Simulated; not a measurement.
**ZnSiP2: stress against strain**

ZnSiP2 (chalcopyrite, I-42d, 19.341 Å³/atom and stress up to 0.01 GPa in the relaxed cell, c along z) under a strain ε along a (axis x), the other axes held. PBE in a plane-wave DFT program (PAW, default set), 420 eV, 9×9×9 Γ-centred mesh, Fermi-Dirac smearing 0.05 eV; ions are relaxed, or left where forces stay under 0.02 eV/Å, within the symmetry of each cell. Stress is positive for a compressed cell.

Here s stands for strain and y for stress xx.

| strain (%) | stress xx (GPa) |
|---|---|
| -1.50 | 2.07 |
| -0.75 | 1.02 |
| 0.00 | 0.00 |
| 0.75 | -1.00 |
| 1.50 | -1.98 |
| 3.00 | ? |

Taking a straight line for y over the 5 complete rows: Means: s 0, y 0.022. About the means, the sum of products is -7.5900 and the sum of squares of s is 5.6250; the slope is their ratio. Least squares gives y = 0.022 - 1.3493·s. Residuals (row less fit): 0.024, -0.014, -0.022, -0.010, 0.022; standard error 0.025 (degrees of freedom: 3). The slope gives the elastic constant C11 = 135 ± 1 GPa (± standard error of the fit, which holds the terms cut off).

### Question
Estimate the missing y (s = 3.00); what did the run itself give?

### Answer
y = 0.022 - 1.3493 × 3.00 = -4.026 GPa. The calculation gives -3.88 GPa, 0.146 GPa above the prediction (2.5 % of the range of y in the table). The row lies outside the fitted rows, so this is an extrapolation. From the scatter of the fitted rows alone, a prediction at this place has a standard error of 0.041 GPa, so the miss is 3.6 times that.

A polynomial of degree 2 through the 8 other runs of the series gives -3.88 there, so most of the miss is curvature that the fit leaves out. Rows are the converged runs of the series near zero and its far end; series whose fitted rows scatter by over a few per cent of the range, as at a crossing or softening among them, aren't shown in this form, nor equations of state whose B0' disagrees with the runs' pressures. Most that stay on the fit to the last digits aren't either.
